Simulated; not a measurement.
MgB4 (Pnma, No. 62), treated with PBE (PAW).

Numerical settings: plane-wave cutoff 500 eV, scalar-relativistic PAW data made under PBE.

Computed at the level's own relaxed cell.

What does this level give for the volume per atom?


* **volume per atom**: 8.95 Å³/atom

Static lattice: no zero-point or thermal effects.
